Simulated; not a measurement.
Start of a relaxation of (Zr,Ce)O2 alloy cell CeZr3O8 (monoclinic (baddeleyite) start), prepared with a machine-learned potential:

```yaml
crystal:
  lattice:
    - [10.49671, -0.01899, -1.64894]
    - [-0.00871, 5.35810, 0.00613]
    - [-0.00078, 0.00632, 5.48834]
  atoms:
    - { symbol: Zr, position: [0.14230, 0.45783, 0.70963] }
    - { symbol: Zr, position: [0.63512, 0.46493, 0.70619] }
    - { symbol: Zr, position: [0.35770, 0.54217, 0.29037] }
    - { symbol: Zr, position: [0.86488, 0.53507, 0.29381] }
    - { symbol: Zr, position: [0.35749, 0.95659, 0.78505] }
    - { symbol: Ce, position: [0.86932, 0.96406, 0.79161] }
    - { symbol: Zr, position: [0.14251, 0.04341, 0.21495] }
    - { symbol: Ce, position: [0.63068, 0.03594, 0.20839] }
    - { symbol: O, position: [0.04748, 0.17054, 0.85967] }
    - { symbol: O, position: [0.52716, 0.17845, 0.83509] }
    - { symbol: O, position: [0.45252, 0.82946, 0.14033] }
    - { symbol: O, position: [0.97284, 0.82156, 0.16491] }
    - { symbol: O, position: [0.46674, 0.68448, 0.64747] }
    - { symbol: O, position: [0.97139, 0.64956, 0.64925] }
    - { symbol: O, position: [0.03326, 0.31552, 0.35253] }
    - { symbol: O, position: [0.52861, 0.35044, 0.35075] }
    - { symbol: O, position: [0.22295, 0.74148, 0.97118] }
    - { symbol: O, position: [0.72442, 0.73286, 0.98125] }
    - { symbol: O, position: [0.27706, 0.25852, 0.02882] }
    - { symbol: O, position: [0.77558, 0.26714, 0.01874] }
    - { symbol: O, position: [0.27226, 0.24331, 0.52305] }
    - { symbol: O, position: [0.77047, 0.25837, 0.51950] }
    - { symbol: O, position: [0.22774, 0.75669, 0.47694] }
    - { symbol: O, position: [0.72953, 0.74163, 0.48050] }
```

All values below come from PBE (plane waves to 420 eV, PAW). Scalar-relativistic, without spin–orbit coupling; the runs are not spin-polarised; cerium has no Hubbard term. Its k-point mesh 2×4×4, Fermi–Dirac width 0.01 eV.

Held fixed: nothing of the cell; free forces relaxed under 0.03 eV/Å.

Q: What does it relax into, and how much energy is released?

A: The energy falls by 0.089 eV, and the end has space group P-1.

```yaml
crystal:
  lattice:
    - [10.48147, -0.05688, -1.62537]
    - [-0.02657, 5.30371, 0.01601]
    - [0.01068, 0.01640, 5.48280]
  atoms:
    - { symbol: Zr, position: [0.14067, 0.45889, 0.71222] }
    - { symbol: Zr, position: [0.63397, 0.46629, 0.70725] }
    - { symbol: Zr, position: [0.35933, 0.54111, 0.28778] }
    - { symbol: Zr, position: [0.86603, 0.53371, 0.29275] }
    - { symbol: Zr, position: [0.35924, 0.95646, 0.78091] }
    - { symbol: Ce, position: [0.87003, 0.96513, 0.78969] }
    - { symbol: Zr, position: [0.14076, 0.04354, 0.21909] }
    - { symbol: Ce, position: [0.62997, 0.03487, 0.21031] }
    - { symbol: O, position: [0.04339, 0.19413, 0.88235] }
    - { symbol: O, position: [0.52257, 0.19760, 0.84952] }
    - { symbol: O, position: [0.45661, 0.80587, 0.11765] }
    - { symbol: O, position: [0.97743, 0.80240, 0.15048] }
    - { symbol: O, position: [0.47246, 0.70740, 0.62862] }
    - { symbol: O, position: [0.97739, 0.66657, 0.63266] }
    - { symbol: O, position: [0.02754, 0.29260, 0.37138] }
    - { symbol: O, position: [0.52261, 0.33343, 0.36734] }
    - { symbol: O, position: [0.22216, 0.74510, 0.96436] }
    - { symbol: O, position: [0.72646, 0.73385, 0.97835] }
    - { symbol: O, position: [0.27784, 0.25490, 0.03564] }
    - { symbol: O, position: [0.77354, 0.26615, 0.02165] }
    - { symbol: O, position: [0.27009, 0.24512, 0.52898] }
    - { symbol: O, position: [0.76661, 0.26005, 0.52378] }
    - { symbol: O, position: [0.22991, 0.75488, 0.47102] }
    - { symbol: O, position: [0.73339, 0.73995, 0.47622] }
```
